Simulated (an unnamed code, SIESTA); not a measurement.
One starting structure in several programs: MgF2 (Pnnm, 6 atoms in the cell)

Relaxation of cell and atoms.

```xyz
6
Lattice="4.5794 0.0000 0.0000 0.0000 4.6691 0.0000 0.0000 0.0000 3.0493" Properties=species:S:1:pos:R:3 pbc="T T T"
Mg     2.2897     2.3346     1.5247
Mg     0.0000     0.0000     0.0000
F      3.5987     0.8396     1.5247
F      0.9808     3.8295     1.5247
F      1.3089     1.4950     0.0000
F      3.2705     3.1742     0.0000
```

Shared settings, as the unnamed code writes them: kpoints.mp_grid.grid = 6 6 9; scf.occupations.method = fixed. Potentials and cutoffs stand in the table.

| code | model | final volume (Å³/atom) | gap on the mesh (eV) | cutoff |
|---|---|---|---|---|
| unnamed code | LDA (PW92), PAW files made with PBE | 10.43 | 7.081 | default |
| SIESTA | LDA PW92, numerical atomic orbitals DZP, PseudoDojo LDA standard norm-conserving potentials (rewritten from UPF to PSML) | 10.05 | 7.177 | grid 300 Ry |

Gaps are read on the mesh.

The two relaxations end in different structures. The unnamed code reaches a nearly tetragonal, rutile-like cell (a = 4.556 Å, b = 4.559 Å), while SIESTA stays in an orthorhombic, distorted one (a = 4.428 Å, b = 4.496 Å). The differences in volume and gap therefore include this change of structure.

The spread over the programs that give each value: final volume within 0.38 Å³/atom; gap on the mesh within 0.096 eV.

SIESTA uses small atom-centred bases, whose incompleteness enters pressures, forces and empty levels differently from a plane-wave cutoff. The programs treat the finite-basis stress differently while the cell relaxes: the unnamed code adds an estimate of it.

The starting cell comes from a database of computed structures (which also holds hypothetical and non-ambient phases and stackings), without a prior relaxation at this level. Its lattice was rescaled by a random factor within 2.5 % of one.

Keys are those of the unnamed code.
